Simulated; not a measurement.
Levels about the gap of amorphous Li87P30O105N9 (231 atoms in a cell of 2508 Å³, 2.21 g/cm³; zone centre alone, so wide bands show as single levels with stretches between that a denser mesh fills), at the geometry that PBE relaxed, where it gives 0.0 GPa on a denser mesh. The participation number counts the atoms over which a state spreads; weights are charges in smoothed Voronoi cells. The levels come from a single point, so bond lengths are those of that geometry. Method of the levels: PBE, scalar-relativistic without spin-orbit coupling. Sampling: the zone centre alone; Fermi-Dirac width 0.02 eV; no spin polarisation. At PBE the levels at the filled edge of the gap are localised (band-tail or defect states): all the filled levels listed sit on a few atoms each, while the lowest empty level spreads over most of the cell.

It comes from a melt-quench run on a machine-learned potential (CHGNet), relaxed afterwards by DFT. O and N atoms were pushed apart under 1.9 Å during the dynamics, to hinder bonds among them. The hot cell started wider than the set density and was brought back towards it in steps. It is the lowest in DFT energy of 8 quenches. It is a model cell: composition and starting density were chosen by hand, and all elements were melted together. No dispersion term was used. Its density started from a set value of 2.29 and ended at 2.21 g/cm³. Cooling (nominally 320 K/ps over its main leg) ran many orders faster than in experiment, which tends to leave more defects and strain. Values belong to this one cell and scatter from quench to quench. Volume and shape were free in the relaxation.

```
E - E(highest filled), eV  filling  participation number        largest on  weight O  weight N  weight Li  weight P
-------------------------  -------  --------------------  ----------------  --------  --------  ---------  --------
-0.49                       filled                   7.5   O, 5 neighbours      0.63      0.19       0.16      0.02
-0.44                       filled                   7.4   N, 5 neighbours      0.27      0.55       0.14      0.05
-0.43                       filled                   5.3   N, 5 neighbours      0.26      0.57       0.13      0.04
-0.31                       filled                   3.9   O, 5 neighbours      0.74      0.10       0.15      0.01
-0.29                       filled                   4.7   N, 6 neighbours      0.37      0.45       0.15      0.03
-0.07                       filled                   5.1   N, 6 neighbours      0.24      0.59       0.13      0.04
0.00                        filled                   5.2   N, 5 neighbours      0.18      0.67       0.10      0.05
3.55                         empty                 188.7  Li, 3 neighbours      0.46      0.02       0.41      0.11
4.35                         empty                  72.7   P, 4 neighbours      0.47      0.05       0.30      0.17
4.41                         empty                  94.6  Li, 4 neighbours      0.51      0.01       0.38      0.10
4.52                         empty                  81.1  Li, 3 neighbours      0.43      0.04       0.41      0.12
4.56                         empty                  85.2  Li, 5 neighbours      0.44      0.05       0.38      0.13
4.62                         empty                  96.2  Li, 3 neighbours      0.48      0.03       0.37      0.13
4.73                         empty                 117.1  Li, 4 neighbours      0.42      0.04       0.46      0.08
```

Most localised among these is the filled level at -0.31 eV, on a O atom, which has 5 neighbours (Li 1.81 Å, Li 1.83 Å, Li 1.83 Å, Li 1.86 Å, Li 1.93 Å).
